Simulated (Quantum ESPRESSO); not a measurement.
**How a calculation on Zn3Se (Pm-3m, 4 atoms in the cell) responds to its settings**

```
CELL_PARAMETERS angstrom
      4.14679     0.00000     0.00000
      0.00000     4.14679     0.00000
      0.00000     0.00000     4.14679
ATOMIC_POSITIONS crystal
  Zn 0.00000 0.50000 0.50000
  Zn 0.50000 0.00000 0.50000
  Zn 0.50000 0.50000 0.00000
  Se 0.00000 0.00000 0.00000
```

Base run A: PBEsol, GBRV 1.5 ultrasoft (PBESOL) pseudopotentials (Quantum ESPRESSO), self-consistent single point.

Its settings: ecutwfc = 50 Ry; ecutrho = 250 Ry; occupations = smearing; smearing = cold; degauss = 0.0099958 Ry; potentials = {Zn: zn_pbesol_v1.uspp.F.UPF, Se: se_pbesol_v1.uspp.F.UPF}; K_POINTS = automatic 7 7 7 0 0 0; conv_thr = 1e-09 Ry; mixing_beta = 0.7.

The starting cell comes from a database of computed structures (which also holds hypothetical and non-ambient phases and stackings), without a prior relaxation at this level. In the base run, with a pressure of about -5 GPa the cell is away from its equilibrium volume at this level. The run gives no clean gap (levels at the Fermi energy touch, overlap or are partly filled at this smearing), which alone does not show that the compound is a metal.

ΔF is the free energy per atom less that of run A. 

Run A gave: pressure (GPa) -4.73.

Runs:
- B: smearing: cold → gauss; degauss: 0.0099958 Ry → 0.0147 Ry
- C: smearing: cold → gauss; degauss: 0.0099958 Ry → 0.02205 Ry
- D: smearing: cold → fd; degauss: 0.0099958 Ry → 0.0036749 Ry
- E: smearing: cold → fd; degauss: 0.0099958 Ry → 0.0147 Ry
- F: smearing: cold → mp; degauss: 0.0099958 Ry → 0.0073499 Ry
- G: smearing: cold → mp; degauss: 0.0099958 Ry → 0.02205 Ry
- H: degauss: 0.0099958 Ry → 0.0036749 Ry
- I: degauss: 0.0099958 Ry → 0.0073499 Ry
- J: occupations: smearing → tetrahedra_opt; smearing: cold → default; degauss: 0.0099958 Ry → default

Q: What does run J change against A?

A: The free energy goes up by 21.2 meV/atom and the pressure goes from -4.73 to -4.39 GPa. This holds for the 7 7 7 mesh: tetrahedra and narrow smearing tend to the same result on a dense mesh, so a gap this large between them calls for a test with more k-points.

Q: What does run G change against A?

A: The free energy goes down by 2.0 meV/atom and the pressure moves little (-4.73 to -4.81 GPa).

Q: What does run B change against A?

A: The free energy goes down by 6.5 meV/atom and the pressure hardly changes (-4.73 to -4.71 GPa).

| run | ΔF (meV/atom) | pressure (GPa) |
|---|---|---|
| A | 0.00 | -4.73 |
| B | -6.5 | -4.71 |
| C | -11.4 | -4.67 |
| D | -3.9 | -4.74 |
| E | -29.3 | -4.48 |
| F | -0.76 | -4.74 |
| G | -2.00 | -4.81 |
| H | 0.06 | -4.76 |
| I | 0.04 | -4.73 |
| J | 21.2 | -4.39 |
